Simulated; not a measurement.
## WSi2, response to strain

The parent structure is WSi2 (space group I4/mmm, No. 139; a = 3.185 Å, c = 7.773 Å; relaxed with 0.1 eV smearing). Axes: x, y, z lie along a, b, c of the conventional cell.

Strains are applied to the cell and any free atomic positions relax.

The values are results of LDA (PAW; 420 eV plane waves; no spin-orbit coupling), not measurements.

Candidates:
(a) uniaxial strain ε_zz = +1.00 %
(b) uniaxial strain ε_zz = +2.50 %
(c) uniaxial strain ε_zz = +2.00 %
(d) uniaxial strain ε_zz = −3.00 %
(e) uniaxial strain ε_zz = +1.50 %

Notes on the quantities. energy relative to the base: free energy F.

### Question
Order them by energy relative to the base, highest first.

### Answer
(d) uniaxial strain ε_zz = −3.00 % (+23 meV/atom), (b) uniaxial strain ε_zz = +2.50 % (+13 meV/atom), (c) uniaxial strain ε_zz = +2.00 % (+8.8 meV/atom), (e) uniaxial strain ε_zz = +1.50 % (+5.0 meV/atom), (a) uniaxial strain ε_zz = +1.00 % (+2.3 meV/atom)

No phonon test of stability was made. The final runs are not spin-polarised.
